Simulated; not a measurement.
Consider ZnSnP2 in the chalcopyrite structure (space group I-42d, No. 122; a = 5.702 Å, c = 11.436 Å).

(Cell as relaxed with PBE.)

Levels (PAW, earlier PAW set): PBE (420 eV, scalar-relativistic without spin-orbit coupling); PBEsol (420 eV, no spin-orbit coupling).

Each level relaxes its own structure.

| base | PBE | PBEsol |
|---|---|---|
| volume per atom | 23.24 Å³ | 22.29 Å³ |
| lattice parameter a | 5.702 Å | 5.622 Å |
| band gap | 0.68 eV | 0.79 eV |

Now apply this change: the cell is scaled by 0.9644 in all directions, atoms relaxed at fixed cell.

```csv
quantity,PBE,PBEsol
shift of the gap caused by the change,+0.49 eV,+0.16 eV
band gap,1.17 eV,0.95 eV
"valence-band top at Γ (three highest levels, from the VBM)","0.00, 0.00, -0.02 eV","0.00, 0.00, -0.03 eV"
```

PBE's shift of the gap caused by the change lies 0.33 eV above PBEsol's; PBE's band gap lies 0.22 eV above PBEsol's. Neither level is exact; PBEsol is the comparison here, not a measurement.

The cells carry an imposed strain or load. Whether these cells are dynamically stable was not tested.
